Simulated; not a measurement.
Consider a (11-20) superlattice of 9 layers of GaAs and 1 of CdS (both in the wurtzite type), in-plane lattice that of GaAs; the cell holds Ga18As18Cd2S2 (GaAs held in this type, which need not be the stable form).

All values below come from PBE (plane waves to 420 eV, PAW). Scalar-relativistic, without spin–orbit coupling; PBE gaps are too small against experiment. Its k-point mesh 5×5×2, Fermi–Dirac width 0.01 eV.

Task: Predict its period and gap.

Result: The period is 20.36 Å. The in-plane lattice vector comes out as 7.013 Å and the strain of bulk CdS held on this lattice, in plane and along the normal is -3.51 and -2.27 %, then +3.31 %. The PBE gap of the superlattice over the mesh and listed points off it is 0.19 eV.
